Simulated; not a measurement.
Thickness series in hypothetical diamond Mo

The reference is Mo in the diamond structure (space group Fd-3m, No. 227; a = 5.687 Å; a hypothetical phase, not in the database extracts checked). Axes: x, y, z lie along the cube axes.

Free-standing slabs (2 atom(s) a layer) normal to [110] with 15 Å of vacuum; in-plane cell held at bulk. The atoms were relaxed from their diamond positions; slabs of three or more layers contract strongly and leave the diamond structure, so the series doesn't tend to the bulk phase.

The values are results of PBE (PAW; 420 eV plane waves; scalar-relativistic without spin-orbit coupling), not measurements.

Notes on the quantities. layer's space group: with vacuum.

```json
[
 {"case": "base", "thickness between the outermost nuclei": "–", "layer's space group": "–", "shortest interatomic distance": "2.463 Å"},
 {"case": "1 layer", "thickness between the outermost nuclei": "–", "layer's space group": "Pmma (No. 51)", "shortest interatomic distance": "2.395 Å"},
 {"case": "2 layers", "thickness between the outermost nuclei": "1.83 Å", "layer's space group": "Pmna (No. 53)", "shortest interatomic distance": "?"},
 {"case": "3 layers", "thickness between the outermost nuclei": "3.11 Å", "layer's space group": "Pmma (No. 51)", "shortest interatomic distance": "2.138 Å"},
 {"case": "4 layers", "thickness between the outermost nuclei": "4.70 Å", "layer's space group": "Pmna (No. 53)", "shortest interatomic distance": "2.143 Å"},
 {"case": "5 layers", "thickness between the outermost nuclei": "6.22 Å", "layer's space group": "Pmma (No. 51)", "shortest interatomic distance": "2.158 Å"},
 {"case": "6 layers", "thickness between the outermost nuclei": "7.81 Å", "layer's space group": "Pmna (No. 53)", "shortest interatomic distance": "?"},
 {"case": "7 layers", "thickness between the outermost nuclei": "9.39 Å", "layer's space group": "Pmma (No. 51)", "shortest interatomic distance": "2.155 Å"}
]
```

Task: Some entries are withheld; estimate them.

Result: 
- 2 layers, shortest interatomic distance: 2.382 Å
- 6 layers, shortest interatomic distance: 2.153 Å

No phonon test of stability was made. All final runs are without spin polarisation. Whether these hypothetical structures would be magnetic at this level was not tested.
